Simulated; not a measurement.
SiO2 (Fd-3m, No. 227, 6 atoms in the cell; start mp-8352; a measured phase of this formula has another space group) was calculated with PBE0 (PAW).

Settings: plane-wave cutoff 460 eV, 6×6×6 k mesh, Fermi–Dirac smearing 0.01 eV, scalar-relativistic PAW data made under PBE.

The cell is the one relaxed with PBEsol. Conventional cell: a = 7.4312 Å, b = 7.4312 Å, c = 7.4312 Å, α = 90.00°, β = 90.00°, γ = 90.00°.

```xyz
6
Lattice="0.0000 3.7156 3.7156 3.7156 0.0000 3.7156 3.7156 3.7156 0.0000" Properties=species:S:1:pos:R:3 pbc="T T T"
Si     1.8578     1.8578     1.8578
Si     0.0000     0.0000     0.0000
O      2.7867     2.7867     0.9289
O      2.7867     0.9289     2.7867
O      0.9289     0.9289     0.9289
O      0.9289     2.7867     2.7867
```

Problem. List the 20 lowest band energies at Γ above −25 eV (eV, relative to the valence band maximum), grouping those that round alike.

Solution. At Γ: -20.96, -18.85 (×3), -10.57, -6.20 (×3), -2.72 (×2), -2.10 (×3), -0.01 (×3), 7.89, 11.47 (×3).

Note: the run warned that its exchange threshold was loose for the stress; cell and atoms aren't relaxed at this level (pressure -2.1 GPa).

A start named mp-… is a Materials Project structure, which need not be a measured phase.

The program is a quantum-chemistry and plane-wave code.
